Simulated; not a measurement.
Pb-slab (1×1) on GaS (1×1), started at antiparallel, shifted by (1/3,2/3) (facing atoms over hollows or bridges; layers strained to one cell); the local minimum reached from a spacing of 2.9 Å, and another start can end elsewhere

These are PBE+D3(BJ) (plane waves to 420 eV, PAW) values and carry that method's errors. Spin–orbit coupling is left out; with elements this heavy it can move edges by tenths of an eV. Its k-point mesh 15×15×1, Fermi–Dirac width 0.05 eV. A dipole correction is on.

The gap between facing atomic planes comes out as 3.38 Å and the step of the vacuum level across the stack (top less bottom) is -0.21 eV. The in-plane strain of Pb-slab against the same thin slab relaxed alone comes out as +3.5 % and the interaction energy of the frozen layers is -20.2 meV/Å². The interaction energy without the D3 term at this geometry is +2.7 meV/Å² and the work functions of the lower and upper faces is 4.11 and 3.90 eV. The electron and hole barriers of GaS, by shifting the isolated sheet's edges rigidly with the potential inside it is 0.37 and 2.18 eV and the work function of the Pb-slab alone, frozen as in the stack, is 3.86 eV. The electron barrier by the Schottky–Mott rule, from the layers frozen as in the stack is 0.12 eV.

```
CELL_PARAMETERS angstrom
      3.59134     0.00000     0.00000
     -1.79567     3.11019     0.00000
      0.00000     0.00000    34.13100
ATOMIC_POSITIONS crystal
  S  0.66667 0.33333 0.25854
  Ga 0.33333 0.66667 0.29053
  Ga 0.33333 0.66667 0.36226
  S  0.66667 0.33333 0.39453
  Pb 0.33333 0.66667 0.49345
  Pb 0.00000 0.00000 0.57378
  Pb 0.66667 0.33333 0.65709
  Pb 0.33333 0.66667 0.73830
```
